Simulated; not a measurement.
Starting geometry of a relaxation of a model of amorphous Zr26O54 on rock-salt TiN (111), as a machine-learned potential (CHGNet) left it. It is a model cell: composition and starting density were chosen by hand.

```
CELL_PARAMETERS angstrom
      9.00904     0.00000     0.00000
      0.00000    10.40274     0.00000
      0.00000     0.00000    19.39776
ATOMIC_POSITIONS crystal
  N  0.16901 0.07030 0.02106
  N  0.99018 0.33223 0.01626
  N  0.17998 0.58100 0.01322
  N  0.98428 0.82955 0.01837
  N  0.48746 0.08366 0.01232
  N  0.33686 0.33230 0.02650
  N  0.49656 0.58594 0.02785
  N  0.34077 0.82538 0.01975
  N  0.83326 0.08691 0.02043
  N  0.66522 0.32362 0.01190
  N  0.84037 0.58596 0.01509
  N  0.66873 0.83243 0.02596
  N  0.00003 0.99986 0.14363
  N  0.16482 0.24867 0.14195
  N  0.99801 0.49847 0.14036
  N  0.16230 0.75065 0.14385
  N  0.33257 0.99875 0.14329
  N  0.50078 0.24782 0.14298
  N  0.33118 0.49836 0.14390
  N  0.50177 0.75273 0.14464
  N  0.66508 0.00168 0.14349
  N  0.83084 0.24828 0.14096
  N  0.66906 0.49829 0.14264
  N  0.83513 0.75026 0.14378
  N  0.16400 0.41764 0.26708
  N  0.99941 0.16504 0.26834
  N  0.16747 0.92035 0.26996
  N  0.99505 0.66716 0.27012
  N  0.49861 0.41767 0.26756
  N  0.33651 0.16774 0.27032
  N  0.50113 0.92458 0.27087
  N  0.33059 0.67003 0.26546
  N  0.83343 0.41560 0.26689
  N  0.66533 0.16674 0.27166
  N  0.82931 0.91593 0.27402
  N  0.67150 0.66859 0.26765
  Ti 0.00461 0.16276 0.07415
  Ti 0.17018 0.41359 0.07727
  Ti 0.99986 0.66874 0.07624
  Ti 0.15711 0.90979 0.07528
  Ti 0.32970 0.16184 0.07817
  Ti 0.50178 0.41895 0.07932
  Ti 0.33071 0.66668 0.08475
  Ti 0.50296 0.91491 0.07709
  Ti 0.66104 0.16187 0.07526
  Ti 0.82922 0.41477 0.07454
  Ti 0.66680 0.66368 0.07786
  Ti 0.83428 0.92146 0.07772
  Ti 0.16609 0.08327 0.20457
  Ti 0.99821 0.33206 0.20226
  Ti 0.16078 0.58298 0.20429
  Ti 0.99702 0.83370 0.20582
  Ti 0.50053 0.08435 0.20590
  Ti 0.33347 0.33211 0.20375
  Ti 0.50087 0.58355 0.20380
  Ti 0.33250 0.83795 0.20466
  Ti 0.83214 0.08375 0.20523
  Ti 0.66693 0.33112 0.20362
  Ti 0.83459 0.58314 0.20346
  Ti 0.66849 0.83653 0.20527
  Ti 0.99636 0.99473 0.33004
  Ti 0.17259 0.25409 0.32556
  Ti 0.99449 0.49700 0.32979
  Ti 0.16620 0.75501 0.32558
  Ti 0.33308 0.00546 0.33335
  Ti 0.50151 0.25709 0.33165
  Ti 0.33091 0.50673 0.32669
  Ti 0.50266 0.75382 0.32268
  Ti 0.66712 0.00382 0.33624
  Ti 0.83032 0.25053 0.32779
  Ti 0.66648 0.50229 0.32570
  Ti 0.82995 0.74865 0.33531
  Zr 0.71372 0.46574 0.69422
  Zr 0.83246 0.21912 0.93861
  Zr 0.99601 0.39712 0.60553
  Zr 0.63626 0.72137 0.79062
  Zr 0.46105 0.14650 0.50736
  Zr 0.47368 0.77068 0.48134
  Zr 0.80348 0.76625 0.94458
  Zr 0.01633 0.17604 0.46646
  Zr 0.29455 0.42427 0.49908
  Zr 0.02375 0.49754 0.94592
  Zr 0.95045 0.95546 0.78150
  Zr 0.12624 0.20382 0.84041
  Zr 0.10553 0.69463 0.48172
  Zr 0.49980 0.95017 0.62966
  Zr 0.13217 0.92642 0.59796
  Zr 0.32427 0.97863 0.94589
  Zr 0.38513 0.65553 0.93890
  Zr 0.30686 0.85792 0.78146
  Zr 0.28713 0.23901 0.66417
  Zr 0.83201 0.10588 0.63234
  Zr 0.75028 0.72946 0.58975
  Zr 0.47820 0.28078 0.94559
  Zr 0.36363 0.47074 0.79303
  Zr 0.58312 0.07832 0.79109
  Zr 0.71709 0.45379 0.48521
  Zr 0.99011 0.60080 0.78632
  O  0.94198 0.08949 0.86689
  O  0.06597 0.21802 0.64410
  O  0.23799 0.83823 0.51697
  O  0.72995 0.92117 0.61979
  O  0.00693 0.81164 0.39675
  O  0.80256 0.29986 0.66063
  O  0.29741 0.18133 0.90145
  O  0.78058 0.07644 0.74142
  O  0.97188 0.33955 0.87694
  O  0.97560 0.05270 0.54568
  O  0.97637 0.76875 0.56334
  O  0.75701 0.54023 0.79268
  O  0.67387 0.34362 0.38974
  O  0.82848 0.55908 0.39439
  O  0.54027 0.88704 0.74029
  O  0.78293 0.51298 0.58926
  O  0.59362 0.70065 0.89748
  O  0.07470 0.50810 0.52045
  O  0.98792 0.96849 0.67677
  O  0.00800 0.32580 0.38600
  O  0.71904 0.67566 0.68997
  O  0.87876 0.31212 0.51649
  O  0.15500 0.08274 0.38743
  O  0.28596 0.87441 0.67324
  O  0.23197 0.22497 0.49615
  O  0.07328 0.77863 0.77101
  O  0.34334 0.82925 0.38574
  O  0.25701 0.39794 0.60575
  O  0.41077 0.66543 0.77873
  O  0.64846 0.83281 0.38986
  O  0.50039 0.59129 0.37879
  O  0.32961 0.61457 0.49509
  O  0.31525 0.07707 0.59446
  O  0.16938 0.02455 0.79256
  O  0.44018 0.45656 0.89021
  O  0.93041 0.64078 0.88813
  O  0.16319 0.52668 0.84010
  O  0.51627 0.76518 0.58985
  O  0.51782 0.36201 0.51121
  O  0.98078 0.50345 0.69519
  O  0.66336 0.64946 0.49732
  O  0.45266 0.13036 0.71456
  O  0.49161 0.10760 0.39838
  O  0.32945 0.35695 0.38931
  O  0.85048 0.09320 0.39528
  O  0.15688 0.58937 0.38397
  O  0.23074 0.30745 0.76274
  O  0.49792 0.41974 0.71175
  O  0.50181 0.95822 0.51036
  O  0.78638 0.85063 0.83540
  O  0.44872 0.97234 0.85334
  O  0.60894 0.13406 0.58866
  O  0.26726 0.80071 0.88793
  O  0.64188 0.20319 0.87349
```

Level of theory: PBE, scalar-relativistic without spin-orbit coupling (plane waves to 420 eV, PAW). Sampling: a 2×2×1 Γ-centred mesh; Fermi-Dirac width 0.1 eV; no spin polarisation. The cell may change along c alone.

Bonds are counted up to N-N 1.70 Å, N-Ti 2.42 Å, N-Zr 2.72 Å, N-O 1.64 Å, Ti-Ti 3.12 Å, Ti-Zr 3.27 Å, Ti-O 2.38 Å, Zr-Zr 3.41 Å, Zr-O 2.66 Å, O-O 1.58 Å. Two cations that share two anions don't count as bonded, nor two that share one unless they lie closer than Ti-Ti 3.04 Å, Ti-Zr 3.18 Å, Zr-Zr 3.32 Å.

Question: What does the relaxation do?

Answer: The energy falls by 8 meV/atom in 11 steps, and the largest force component goes from 0.98 to 0.019 eV/Å. The run converged. The volume changes by -0.7 %, to 1806.0 Å³ (the energy change holds a step of up to some meV/atom where a fresh plane-wave basis is taken at the new cell). Stress components of up to 1.3 GPa stay. Mean coordination at one set of cut-offs (metal atoms count anions alone where O, N, F or Cl are present; crystal and film together): N 5.50 to 5.50, Ti 6.00 to 6.00, Zr 6.04 to 6.08, O 3.24 to 3.26.

Question: Which 12 atoms move most, and how (Å, apart from the cell's own change and a common shift)?

Answer: 
| atom | dx | dy | dz |
|---|---|---|---|
| O146 | 0.16 | 0.04 | 0.12 |
| Zr89 | 0.00 | -0.01 | -0.16 |
| O110 | 0.10 | 0.11 | -0.01 |
| O123 | -0.10 | 0.10 | 0.04 |
| Zr79 | 0.07 | -0.08 | 0.09 |
| O127 | 0.00 | 0.02 | 0.13 |
| Zr73 | 0.11 | 0.04 | 0.03 |
| Zr98 | 0.09 | 0.07 | 0.02 |
| Ti43 | -0.03 | 0.00 | -0.11 |
| O129 | 0.00 | -0.04 | 0.10 |
| O150 | -0.02 | 0.05 | -0.09 |
| O132 | -0.02 | 0.05 | -0.08 |
